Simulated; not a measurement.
## Energy of Y2Si (space group No. 129) less that of Y2Si (space group No. 189), by level of theory

Both crystals are hypothetical: Y2Si set in the Cu2Sb structure type (No. 129) and in the Fe2P structure type (No. 189). No measured value is used here.

| level (code) | value (meV/atom) |
|---|---|
| PBE | (withheld) |
| PBEsol | 33 |
| PBE-D3(BJ) | 33 |

### Question
Some entries are withheld; supply them.

### Answer

- PBE, value (meV/atom): 31

Each level is taken at its own relaxed cell. The program's density-functional and Hartree–Fock values are scalar-relativistic unless marked +SOC, with PAW data made under PBE.
